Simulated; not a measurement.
The parent structure is Y₃Si₅ (space group P-62m, No. 189; a = 6.591 Å, c = 4.189 Å; a hypothetical phase, not in the database extracts checked).

(Cell as relaxed with PBE.)

Levels (PAW): PBE (420 eV, spin-orbit coupling left out); PBEsol (420 eV, no SOC).

Each level relaxes its own structure.

```tsv
base	PBE	PBEsol
volume per atom	19.70 Å³	19.00 Å³
lattice parameter a	6.591 Å	6.502 Å
band gap	zero	zero
```

Modification: every lattice vector is stretched by 3.58 %; the atoms relax in the strained cell.

| quantity | PBE | PBEsol |
|---|---|---|
| largest internal atomic displacement | 0.115 Å | (withheld) |
| pressure (mean of the normal stresses, compression positive) | -6.7 GPa | (withheld) |
| energy relative to the base (free energy F) | +50 meV/atom | (withheld) |

Task: Given the PBE results, estimate those of PBEsol.

Result: 
- largest internal atomic displacement, PBEsol: 0.111 Å
- pressure (mean of the normal stresses, compression positive), PBEsol: -7.3 GPa
- energy relative to the base (free energy F), PBEsol: +53 meV/atom

PBE's pressure lies 0.6 GPa above PBEsol's; PBE's energy relative to the base lies 3.3 meV/atom below PBEsol's. Neither level is exact; PBEsol is the comparison here, not a measurement.

No phonon test of stability was made. The final runs are not spin-polarised. An odd electron count without spin: Y3Si5.
